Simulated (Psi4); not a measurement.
Psi4 1.11, B3LYP/def2-svp, scf_type pk: W(O)(F)2(Cl)2 ([O]=[W]([F])([F])([Cl])[Cl]), 6 atoms. The geometry is a generated start, not checked to be a minimum at this level.

| Property | Result |
|---|---|
| task | energy |
| method | b3lyp |
| basis | def2-svp |
| memory | 7 GB |
| e_convergence | 1e-08 |
| d_convergence | 1e-07 |
| guess | auto, which took SAD (default) |
| diis_max_vecs | 10 (default) |
| scf_initial_accelerator | adiis (default) |
| dft_radial_points | 75 (default) |
| dft_spherical_points | 302 (default) |
| effective core potentials | those of the basis set, past Kr |
| basis functions | 110 |
| grid points | 130113 |

```xyz
6

W      0.0987     0.0464     0.1002
O      1.3460    -0.1530     1.1838
F      0.3653     1.5960    -0.9088
F     -1.2163     1.1411     0.8482
Cl     0.7351    -1.0161    -1.7576
Cl    -1.3288    -1.6144     0.5342
```
Charge 0, spin multiplicity 1.

The reference run uses exact four-centre integrals (scf_type = pk). Single runs; times are not shown.

Settings tried, all else as in the reference:
- scf_type = cd, cholesky_tolerance = 0.001
- scf_type = cd, cholesky_tolerance = 0.0001 (default)
- scf_type = mem_df
- scf_type = dfdirj+cosx, cosx_radial_points_final = 25, cosx_spherical_points_final = 50
- scf_type = cd, cholesky_tolerance = 1e-06
- scf_type = cd, cholesky_tolerance = 1e-05
- scf_type = dfdirj+cosx
- scf_type = dfdirj+link
- scf_type = dfdirj+snlink
- scf_type = dfdirj+cosx, cosx_radial_points_final = 75, cosx_spherical_points_final = 302
- scf_type = dfdirj+cosx, cosx_radial_points_final = 50, cosx_spherical_points_final = 194

Q: Sort the settings: which keep to the reference within 1.0 meV/atom in energy, and which don't?

A: Within it: scf_type = mem_df; scf_type = cd, cholesky_tolerance = 1e-06; scf_type = dfdirj+cosx, cosx_radial_points_final = 50, cosx_spherical_points_final = 194; scf_type = dfdirj+snlink; scf_type = dfdirj+link; scf_type = dfdirj+cosx, cosx_radial_points_final = 75, cosx_spherical_points_final = 302; scf_type = cd, cholesky_tolerance = 0.001; scf_type = cd, cholesky_tolerance = 1e-05. At the edge (between 0.75 and 1.33 times the tolerance): scf_type = dfdirj+cosx. Outside: scf_type = dfdirj+cosx, cosx_radial_points_final = 25, cosx_spherical_points_final = 50; scf_type = cd, cholesky_tolerance = 0.0001 (default).

```json
[
 {"setting": "scf_type = mem_df", "energy against the reference": "−0.0028 meV/atom"},
 {"setting": "scf_type = cd, cholesky_tolerance = 1e-06", "energy against the reference": "−0.11 meV/atom"},
 {"setting": "scf_type = dfdirj+cosx, cosx_radial_points_final = 50, cosx_spherical_points_final = 194", "energy against the reference": "−0.32 meV/atom"},
 {"setting": "scf_type = dfdirj+snlink", "energy against the reference": "−0.38 meV/atom"},
 {"setting": "scf_type = dfdirj+link", "energy against the reference": "−0.39 meV/atom"},
 {"setting": "scf_type = dfdirj+cosx, cosx_radial_points_final = 75, cosx_spherical_points_final = 302", "energy against the reference": "−0.42 meV/atom"},
 {"setting": "scf_type = cd, cholesky_tolerance = 0.001", "energy against the reference": "+0.57 meV/atom"},
 {"setting": "scf_type = cd, cholesky_tolerance = 1e-05", "energy against the reference": "−0.60 meV/atom"},
 {"setting": "scf_type = dfdirj+cosx", "energy against the reference": "−1.3 meV/atom"},
 {"setting": "scf_type = dfdirj+cosx, cosx_radial_points_final = 25, cosx_spherical_points_final = 50", "energy against the reference": "−2.9 meV/atom"},
 {"setting": "scf_type = cd, cholesky_tolerance = 0.0001 (default)", "energy against the reference": "−3.6 meV/atom"}
]
```

Total energies are compared; such shifts often cancel in part in energy differences. The Cholesky shift changes sign between tolerances of 0.001 and 0.0001, so the small shift at 0.001 is chance and no sign that the looser setting is more accurate; from 0.0001 on, it shrinks as the tolerance is tightened. The DFDIRJ builders fit J, which adds its shift to that of exchange. Psi4 runs the final COSX grid once, on the density of the start grid. No test of the SCF solution's stability was run. Also tried and not ranked: scf_type = direct (same energy as a listed run); scf_type = cd, cholesky_tolerance = 0.01 (possibly another state). The tolerance is a choice made for this comparison.
